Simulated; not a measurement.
# Response to strain in InBi

The parent structure is InBi (space group P4/nmm, No. 129; a = 4.922 Å, c = 4.860 Å; relaxed with 0.1 eV smearing). Axes: x, y, z lie along a, b, c of the conventional cell.

Strains are applied to the cell and any free atomic positions relax; under biaxial strain the out-of-plane vector relaxes too.

Level of theory: plane-wave PAW DFT at the PBE-D3(BJ) level (unnamed code 420 eV), scalar-relativistic without spin-orbit coupling, earlier PAW set.

Notes on the quantities. pressure: mean of the normal stresses, compression positive.

| case | space group | pressure | shortest interatomic distance |
|---|---|---|---|
| base | P4/nmm (No. 129) | 0.0 GPa | 314.7 pm |
| biaxial strain −3.27 %, plane normal [001], relaxed out of plane | P4/nmm (No. 129) | 1.0 GPa | 313.0 pm |
| biaxial strain +0.83 %, plane normal [001], relaxed out of plane | P4/nmm (No. 129) | -0.3 GPa | 315.3 pm |
| biaxial strain +1.21 %, plane normal [001], relaxed out of plane | P4/nmm (No. 129) | -0.4 GPa | 315.6 pm |
| biaxial strain +3.82 %, plane normal [001], relaxed out of plane | P4/nmm (No. 129) | -1.1 GPa | 317.9 pm |
| isotropic strain −2.69 % | P4/nmm (No. 129) | 4.2 GPa | 310.9 pm |
| isotropic strain +2.04 % | P4/nmm (No. 129) | -2.2 GPa | 317.3 pm |
| isotropic strain +2.42 % | P4/nmm (No. 129) | -2.5 GPa | 317.8 pm |
| uniaxial strain ε_zz = +4.77 % | P4/nmm (No. 129) | -1.4 GPa | 315.3 pm |
| tensor shear ε_xy = +0.71 % | Cmme (No. 67) | 0.0 GPa | 314.7 pm |

Stability against distortions was not tested.
